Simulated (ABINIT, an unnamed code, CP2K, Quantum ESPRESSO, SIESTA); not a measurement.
## LaCuSeO (P4/nmm, 8 atoms in the cell) computed with different codes at matched settings

Self-consistent single point, at a second geometry (lattice scaled by 0.98). First geometry:

```
LaCuSeO
1.0
    4.06951     0.00000     0.00000
    0.00000     4.06951     0.00000
    0.00000     0.00000     8.82454
La Cu Se O
2 2 2 2
Direct
  0.00000   0.50000   0.85998
  0.50000   0.00000   0.14002
  0.50000   0.50000   0.50000
  0.00000   0.00000   0.50000
  0.00000   0.50000   0.33079
  0.50000   0.00000   0.66921
  0.50000   0.50000   0.00000
  0.00000   0.00000   0.00000
```

Shared settings, as the unnamed code writes them: kpoints.mp_grid.grid = 5 5 3; scf.occupations.method = fixed. Potentials and cutoffs stand in the table.

```csv
code,model,ΔF from the first geometry (meV/atom),pressure (GPa),largest force (eV/Å),gap on the mesh (eV),cutoff
ABINIT,"PBEsol, PAW (JTH v2.0 PBE PAW, files made for PBE)",-2.9,2.85,0.784,1.458,30 Ha
Quantum ESPRESSO,"PBEsol, GBRV 1.5 ultrasoft (PBESOL) pseudopotentials",-5.4,2.33,0.684,1.481,50 Ry
SIESTA,"GGA PBEsol, numerical atomic orbitals TZP, PseudoDojo PBEsol standard norm-conserving potentials (rewritten from UPF to PSML)",25.9,7.76,1.409,1.662,grid 300 Ry
CP2K,"PBEsol, GPW, DZVP-MOLOPT-SR-GTH basis, GTH-PBE potentials (GTH_POTENTIALS)",9.1,5.00,0.922,1.607,grid 600 Ry
unnamed code,"PBEsol, default PAW files made with PBE",-7.6,2.08,0.633,1.447,default
```

Size of the force on each atom (eV/Å): Sizes of forces hide their directions.

```tsv
code	La1	La2	Cu3	Cu4	Se5	Se6	O7	O8
ABINIT	0.784	0.784	0.000	0.000	0.087	0.087	0.000	0.000
Quantum ESPRESSO	0.684	0.684	0.000	0.000	0.091	0.091	0.000	0.000
SIESTA	1.409	1.409	0.000	0.000	0.518	0.518	0.000	0.000
CP2K	0.922	0.922	0.000	0.000	0.270	0.270	0.000	0.000
unnamed code	0.633	0.633	0.000	0.000	0.063	0.063	0.000	0.000
```

Gaps are read on the mesh.

The spread over the programs that give each value: ΔF from the first geometry within 33.5 meV/atom; pressure within 5.68 GPa; largest force within 0.776 eV/Å; gap on the mesh within 0.215 eV.

SIESTA and CP2K use small atom-centred bases, whose incompleteness enters pressures, forces and empty levels differently from a plane-wave cutoff. The unnamed code's pressure is given at a fixed set of plane waves, as the other plane-wave codes print theirs; with its correction for the finite basis it is 2.29 GPa (the shift of 0.21 GPa shows how far the cutoff is from converged). In the pressure, SIESTA (by 5.43) and CP2K (by 2.67) lie more than 1 GPa from the median of the plane-wave programs. In the gap, SIESTA (by 0.204) and CP2K (by 0.149) lie more than 0.12 eV from the median of the plane-wave programs. In the force vectors, ABINIT (by 0.100), SIESTA (by 0.725) and CP2K (by 0.238) lie more than 0.08 eV/Å from the median of the plane-wave programs.

The starting cell comes from a database of computed structures (which also holds hypothetical and non-ambient phases and stackings), without a prior relaxation at this level. For this run, on top of that: lattice scaled by 0.98.

Keys are those of the unnamed code.
